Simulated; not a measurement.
# GaAs: strain along the normal

GaAs (zinc blende, F-43m, 22.653 Å³/atom at rest) under an equal strain ε in the (001) plane with the normal axis free, as in a coherent film. PBEsol in a plane-wave DFT program (PAW, default set), 420 eV, 10×10×10 Γ-centred mesh, Fermi-Dirac smearing 0.05 eV; ions are relaxed within the symmetry of each cell.

Here s stands for strain and y for normal strain.

```csv
strain (%),normal strain (%)
-3.00,?
-1.50,1.34
-1.00,0.90
-0.50,0.45
0.00,0.00
0.50,-0.45
1.00,-0.90
1.50,-1.35
```

Fit y of the 7 rows that show it with a straight line. Means: s 0, y -0.001. About the means, the sum of products is -6.2850 and the sum of squares of s is 7.0000; the slope is their ratio. Least squares gives y = -0.001 - 0.8979·s. Residuals (row less fit): -0.006, 0.003, 0.002, 0.001, 0.000, -0.001, -0.002; standard error 0.003 (degrees of freedom: 5). The slope, -0.90 ± 0.00, is the elastic response of the normal axis, −2C12/C11 for this plane.

Problem. Estimate the missing y (s = -3.00); what did the run itself give?

Solution. y = -0.001 - 0.8979 × (-3.0) = 2.693%. The calculation gives 2.65%, 0.043% below the prediction (1.1 % of the range of y once this row is filled in). The row lies outside the fitted rows, so this is an extrapolation. The fitted rows miss the line by little more than the table's rounding, with a slight bend: both ends lie below it.

One order more, fitted to all 13 runs of the series, follows each within 0.01, so the miss is the next term of a smooth law. Rows are the converged runs of the series near zero and its far end; series whose fitted rows scatter by over a few per cent of the range, as at a crossing or softening among them, aren't shown in this form. Most that stay on the fit to the last digits aren't either.
